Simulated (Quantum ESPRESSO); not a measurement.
## Input and output of a self-consistent single point for CaB6 (P1, 7 atoms in the cell) (Quantum ESPRESSO)

Level of theory: LDA (PZ), GBRV 1.5 ultrasoft (LDA) pseudopotentials (plane waves; Quantum ESPRESSO).

The input file:

```fortran
&control
 calculation = 'scf'
 prefix = 'scf'
 outdir = './work'
 pseudo_dir = './'
 tprnfor = .true.
 tstress = .true.
/
&system
 ibrav = 0
 nat = 7
 ntyp = 2
 ecutwfc = 40
 ecutrho = 200
 occupations = 'smearing'
 smearing = 'gaussian'
 degauss = 0.0099958
/
&electrons
 conv_thr = 1e-10
 mixing_beta = 0.3
/
ATOMIC_SPECIES
Ca    40.0780  ca_lda_v1.uspp.F.UPF
B     10.8100  b_lda_v1.4.uspp.F.UPF
ATOMIC_POSITIONS crystal
Ca   -0.0020120000   -0.0156510000    0.0024390000
B     0.1783220000    0.4940120000    0.5072750000
B     0.8045970000    0.5039450000    0.4731730000
B     0.5109810000    0.1993200000    0.4901060000
B     0.5009010000    0.8028280000    0.5071740000
B     0.4936960000    0.5077830000    0.2213880000
B     0.5135160000    0.5077620000    0.7984450000
K_POINTS automatic
7 7 7  0 0 0
CELL_PARAMETERS angstrom
   4.1384400000     0.0000000000     0.0000000000
   0.0000000000     4.1384400000     0.0000000000
   0.0000000000     0.0000000000     4.1384400000
```

Log, with long lists cut:

```
     G-vector sticks info
     --------------------
     sticks:   dense  smooth     PW     G-vecs:    dense   smooth      PW
     Sum         973     777    241                22887    16279    2721

     bravais-lattice index     =            0
     lattice parameter (alat)  =       7.8205  a.u.
     unit-cell volume          =     478.3068 (a.u.)^3
     number of atoms/cell      =            7
     number of atomic types    =            2
     number of electrons       =        28.00
     number of Kohn-Sham states=           18
     kinetic-energy cutoff     =      40.0000  Ry
     charge density cutoff     =     200.0000  Ry
     scf convergence threshold =      1.0E-10
     mixing beta               =       0.3000
     number of iterations used =            8  plain     mixing
     Exchange-correlation=  SLA  PZ   NOGX NOGC
                           (   1   1   0   0   0   0   0)

     crystal axes: (cart. coord. in units of alat)
               a(1) = (   1.000000   0.000000   0.000000 )
               a(2) = (   0.000000   1.000000   0.000000 )
               a(3) = (   0.000000   0.000000   1.000000 )

     reciprocal axes: (cart. coord. in units 2 pi/alat)
               b(1) = (  1.000000  0.000000  0.000000 )
               b(2) = (  0.000000  1.000000  0.000000 )
               b(3) = (  0.000000  0.000000  1.000000 )

     ./ca_lda_v1.uspp.F.UPF
     Pseudo is Ultrasoft + core correction, Zval = 10.0
     Using radial grid of  845 points,  6 beta functions with:
     Q(r) pseudized with  8 coefficients,  rinner =    1.500   1.500   1.500
                                                       1.500   1.500

     ./b_lda_v1.4.uspp.F.UPF
     Pseudo is Ultrasoft + core correction, Zval =  3.0
     Using radial grid of  781 points,  4 beta functions with:
     Q(r) pseudized with  8 coefficients,  rinner =    1.100   1.100   1.100

     atomic species   valence    mass     pseudopotential
     Ca               10.00    40.07800     Ca( 1.00)
     B                 3.00    10.81000     B ( 1.00)

     No symmetry found

   Cartesian axes

     site n.     atom                  positions (alat units)
         1        Ca     tau(   1) = (  -0.0020120  -0.0156510   0.0024390  )
         2        B      tau(   2) = (   0.1783220   0.4940120   0.5072750  )
         3        B      tau(   3) = (   0.8045970   0.5039450   0.4731730  )
         4        B      tau(   4) = (   0.5109810   0.1993200   0.4901060  )
         5        B      tau(   5) = (   0.5009010   0.8028280   0.5071740  )
         6        B      tau(   6) = (   0.4936960   0.5077830   0.2213880  )
         7        B      tau(   7) = (   0.5135160   0.5077620   0.7984450  )

     number of k points=   172  Gaussian smearing, width (Ry)=  0.0100

     Number of k-points >= 100: set verbosity='high' to print them.

     Dense  grid:    22887 G-vectors     FFT dimensions: (  36,  36,  36)

     Smooth grid:    16279 G-vectors     FFT dimensions: (  32,  32,  32)

     Initial potential from superposition of free atoms

     starting charge      27.9938, renormalised to      28.0000

     Self-consistent Calculation

     iteration #  1     ecut=    40.00 Ry     beta= 0.30
     Davidson diagonalization with overlap
     ethr =  1.00E-02,  avg # of iterations =  2.2

     total energy              =    -113.35194795 Ry
     estimated scf accuracy    <       0.99637707 Ry

     iteration #  2     ecut=    40.00 Ry     beta= 0.30
     Davidson diagonalization with overlap
     ethr =  3.56E-03,  avg # of iterations =  1.6

     total energy              =    -113.31823468 Ry
     estimated scf accuracy    <       0.18489748 Ry

     iteration #  3     ecut=    40.00 Ry     beta= 0.30
     Davidson diagonalization with overlap
     ethr =  6.60E-04,  avg # of iterations =  5.9

     total energy              =    -113.36395904 Ry
     estimated scf accuracy    <       0.01856253 Ry

   [... 8 blocks of this kind left out ...]

     iteration # 12     ecut=    40.00 Ry     beta= 0.30
     Davidson diagonalization with overlap
     ethr =  8.46E-11,  avg # of iterations =  2.6

     total energy              =    -113.36853780 Ry
     estimated scf accuracy    <          2.9E-09 Ry

     iteration # 13     ecut=    40.00 Ry     beta= 0.30
     Davidson diagonalization with overlap
     ethr =  1.05E-11,  avg # of iterations =  2.1

     End of self-consistent calculation

     Number of k-points >= 100: set verbosity='high' to print the bands.

     the Fermi energy is     8.3033 ev

!    total energy              =    -113.36853780 Ry
     estimated scf accuracy    <          7.5E-11 Ry
     smearing contrib. (-TS)   =      -0.00013282 Ry
     internal energy E=F+TS    =    -113.36840499 Ry

     The total energy is F=E-TS. E is the sum of the following terms:
     one-electron contribution =     -13.33930313 Ry
     hartree contribution      =      18.97296185 Ry
     xc contribution           =     -29.70310448 Ry
     ewald contribution        =     -89.29895923 Ry

     convergence has been achieved in  13 iterations

     Forces acting on atoms (cartesian axes, Ry/au):

     atom    1 type  1   force =     0.00182647    0.00320070   -0.00208062
     atom    2 type  2   force =     0.17885898    0.00917302   -0.01072914
     atom    3 type  2   force =    -0.09842710   -0.00793721    0.06791540
     atom    4 type  2   force =    -0.02895228    0.03644102    0.04260118
     atom    5 type  2   force =    -0.00572848   -0.02137642   -0.00438565
     atom    6 type  2   force =    -0.01132172   -0.00362358   -0.11428896
     atom    7 type  2   force =    -0.03625587   -0.01587753    0.02096780

     Total force =     0.257431     Total SCF correction =     0.000007

          total   stress  (Ry/bohr**3)                   (kbar)     P=      -42.76
  -0.00033956  -0.00001397   0.00020899          -49.95       -2.06       30.74
  -0.00001397  -0.00031858  -0.00011750           -2.06      -46.86      -17.28
   0.00020899  -0.00011750  -0.00021391           30.74      -17.28      -31.47

   JOB DONE.
```

The run converged in 13 iterations.

The starting cell comes from a database of computed structures (which also holds hypothetical and non-ambient phases and stackings), without a prior relaxation at this level. Its atoms were displaced at random from the sites of space group no. 221. With a pressure of about -4 GPa the cell is away from its equilibrium volume at this level. Forces in this geometry exceed 1 eV/Å.

Cost on one core of a shared machine: roughly 2 min.
